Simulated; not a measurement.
Worked example: self-consistent single point of ScRu (Pm-3m, 2 atoms in the cell) in the unnamed code.

Level of theory: r2SCAN, default PAW files made with PBE (plane waves; the unnamed code).

```yaml
crystal:
  lattice:
    - [3.20300, 0.00000, 0.00000]
    - [0.00000, 3.20300, 0.00000]
    - [0.00000, 0.00000, 3.20300]
  atoms:
    - { symbol: Sc, position: [0.50000, 0.50000, 0.50000] }
    - { symbol: Ru, position: [0.00000, 0.00000, 0.00000] }
```

Reference input (self-consistent single point, DFT, r2SCAN, plane waves, default PAW files made with PBE): basis.ecutwfc = 500 eV; kpoints.mp_grid.grid = 10 10 10; hamiltonian.xc = r2scan; hamiltonian.pseudopotentials = {kind: paw} (the program's default PAW files); scf.occupations.method = cold; scf.occupations.width = 0.136 eV. This run's input differs from it in these lines:

Unnamed-code input:
```diff
@@ -17,3 +17,3 @@
 scf:
-  occupations: { method: cold, width: 0.136 }
+  occupations: { method: methfessel_paxton, width: 0.2 }
 output:
```

Output (repeated stretches shortened):

```
SCF iter   1: F=—  HF=-8032.380309 eV  |F-HF|=—  |Δ(HF+E_count)|=         —  Δρ=1.76e-2  dr2=1.37e-1  dr2_τ=3.21e-2  ethr=1.77e-3  ⟨swp⟩=4.5  Hψ=3949  notcnv=0
all-band conjugate gradients solve this SCF's bands
preconditioner: auto → none
SCF iter   2: F=—  HF=-8032.416638 eV  |F-HF|=—  |Δ(HF+E_count)|=   3.63e-2  S|Δr|=    0.00e0  Δρ=7.75e-3  dr2=8.62e-3  dr2_τ=5.08e-3  ethr=5.07e-4  ⟨swp⟩=2.0  Hψ=1643  notcnv=0  defer=9
   [... lines left out ...]
SCF iter   5: F=—  HF=-8032.417569 eV  |F-HF|=—  |Δ(HF+E_count)|=   4.32e-5  S|Δr|=    0.00e0  Δρ=4.53e-4  dr2=2.30e-5  dr2_τ=2.08e-6  ethr=4.68e-6  ⟨swp⟩=1.9  Hψ=1090  notcnv=0  defer=9
SCF iter   6: F=—  HF=-8032.417585 eV  |F-HF|=—  |Δ(HF+E_count)|=   1.61e-5  S|Δr|=    0.00e0  Δρ=1.37e-4  dr2=4.92e-6  dr2_τ=2.38e-7  ethr=8.54e-8  ⟨swp⟩=2.6  Hψ=1712  notcnv=0  defer=9
SCF iter   7: F=-8032.417586 eV  HF=-8032.417586 eV  |F-HF|=4.22e-8  |Δ(HF+E_count)|=   5.75e-7  S|Δr|=    0.00e0  Δρ=1.42e-5  dr2=6.29e-8  dr2_τ=1.70e-9  ethr=3.70e-10  ⟨swp⟩=3.9  Hψ=4099  notcnv=0
SCF 1 converged in 7 iterations: F = -8032.417586 eV  dr2 = 6.29e-8
Stability not checked (fill_not_monotonic)
Free energy (F): -8032.417586 eV
Internal energy: -8032.417361 eV  (E = F + TS)
E sigma→0 (E₀):  -8032.417530 eV
Entropy (-TS):   -0.000224 eV (-0.112 meV/atom)
Fermi energy:    16.098225 eV
--- Forces (eV/Å), atoms counted from 1 ---
  atom   1  Sc     0.00000000     0.00000000    -0.00000000
  atom   2  Ru    -0.00000000    -0.00000000    -0.00000000
--- Stress (GPa, compression-positive) ---
       -1.513960      -0.000000       0.000000
       -0.000000      -1.513960       0.000000
        0.000000       0.000000      -1.513960
  P = ⅓ Tr σ = -1.5140 GPa (-15.140 kbar)
  The stress holds the Pulay correction. Without it, at fixed plane waves, as pw.x and ABINIT print it: P = -1.6379 GPa
```

The run converged in 7 iterations. Against the reference run the free energy hardly moves (within 1 meV/atom) and the pressure goes from -1.62 to -1.51 GPa.

The starting cell comes from a database of published, mostly measured structures (it also holds non-ambient and calculated ones), without a prior relaxation at this level. Spin polarisation is off. The unnamed code's pressure includes its estimate of the finite-basis (Pulay) stress.
